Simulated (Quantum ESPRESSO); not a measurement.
Several settings converged on a (110) slab of NbN (cut from a parent of space group no. 187; 6 atoms in the cell)

```yaml
crystal:
  lattice:
    - [5.13230, 0.00000, 0.00000]
    - [0.00000, 2.89097, 0.00000]
    - [0.00000, 0.00000, 16.96311]
  atoms:
    - { symbol: Nb, position: [0.66667, 0.50000, 0.41266] }
    - { symbol: N, position: [0.33333, 0.00000, 0.41266] }
    - { symbol: Nb, position: [0.16667, 0.50000, 0.50000] }
    - { symbol: N, position: [0.83333, 0.00000, 0.50000] }
    - { symbol: Nb, position: [0.66667, 0.50000, 0.58734] }
    - { symbol: N, position: [0.33333, 0.00000, 0.58734] }
```

Base method: PBEsol, PseudoDojo standard norm-conserving (PBESOL) pseudopotentials (plane waves; Quantum ESPRESSO).

Base settings: ecutwfc = 85 Ry; occupations = smearing; smearing = gauss; degauss = 0.0073499 Ry; potentials = {Nb: Nb.upf, N: N.upf}; K_POINTS = automatic 3 5 1 0 0 0; conv_thr = 1e-10 Ry; mixing_beta = 0.3.

The count of work is k-points × plane waves × bands × iterations; it is no time. Core times come from one kind of shared machine, to one figure; runs under 30 s give none.

**The vacuum**

Moved along: K_POINTS (3 5 1 becomes 5 3 1 at 5.0 and 7.0 Å, where the in-plane axes are swapped; the mesh is the same).

Only quantities that move along the ladder and can be compared are tabulated.

| vacuum between outermost atoms (Å) | free energy less the last step's (meV/atom) | largest difference of a force vector from the last step's (eV/Å) |
|---|---|---|
| 3.0 | -331.33 | 1.489 |
| 5.0 | -47.48 | not comparable |
| 7.0 | -3.27 | not comparable |
| 14.0 | 0.01 | 0.000 |
| 30.0 | 0.00 | 0.000 |

Smallest vacuum between outermost atoms (Å) that holds the forces: not settled, since the swapped axes at 5.0 and 7.0 Å keep their force vectors from being compared with the last step's.

Smallest vacuum between outermost atoms (Å) that holds the free energy within 5 meV/atom of the last step, with all finer ones: 7.0; the step before is off by 47 meV/atom.

**The k-point mesh**

Only quantities that move along the ladder and can be compared are tabulated.

```tsv
K_POINTS	free energy less the last step's (meV/atom)	largest difference of a force vector from the last step's (eV/Å)	count of work / last	core time / last (rough)
automatic 2 2 1 0 0 0	-90.95	0.514	0.100	0.1
automatic 2 4 1 0 0 0	3.41	0.399	0.17	0.2
automatic 3 5 1 0 0 0	5.00	0.173	0.17	0.2
automatic 4 7 1 0 0 0	-0.70	0.198	0.35	0.4
automatic 9 15 1 0 0 0	0.00	0.000	1.0	1
```

Coarsest K_POINTS that holds the free energy within 2 meV/atom of the last step, with all finer ones: automatic 4 7 1 0 0 0, at 0.35 of the last step's count of work and about 0.4 of the last step's time; the step before is off by 5.0 meV/atom.

Coarsest K_POINTS that holds the forces within 0.02 eV/Å: not settled: the last two steps still differ by 0.20 eV/Å, over half the tolerance, so the ladder does not show it.

**The plane-wave cutoff**

The mesh stays at the base's, so the ladder's end is converged at best in this setting alone.

Only quantities that move along the ladder and can be compared are tabulated.

```tsv
ecutwfc	free energy less the last step's (meV/atom)	largest difference of a force vector from the last step's (eV/Å)	count of work / last	core time / last (rough)
42 Ry	1299.85	0.045	0.12	0.1
51 Ry	380.96	0.045	0.16	0.1
59 Ry	101.92	0.004	0.20	0.2
85 Ry	0.74	0.000	0.35	0.3
102 Ry	0.49	0.000	0.46	0.5
170 Ry	0.00	0.000	1.0	1
```

Coarsest ecutwfc that holds the free energy within 2 meV/atom of the last step, with all finer ones: 85 Ry, at 0.35 of the last step's count of work and about 0.3 of the last step's time; the step before is off by 100 meV/atom.

Coarsest ecutwfc that holds the forces within 0.01 eV/Å of the last step, with all finer ones: 59 Ry, at 0.20 of the last step's count of work and about 0.2 of the last step's time; the step before is off by 0.045 eV/Å.

On the base run: the starting cell comes from a database of computed structures (which also holds hypothetical and non-ambient phases and stackings), without a prior relaxation at this level. The slab is cut from that crystal, and its faces are unrelaxed. Its lattice was rescaled by up to half a per cent. Spin polarisation is off. In the base run, forces exceed 1 eV/Å. Without a gap this mesh is coarse (it stands for a supercell whose shortest in-plane vector is 14 Å).
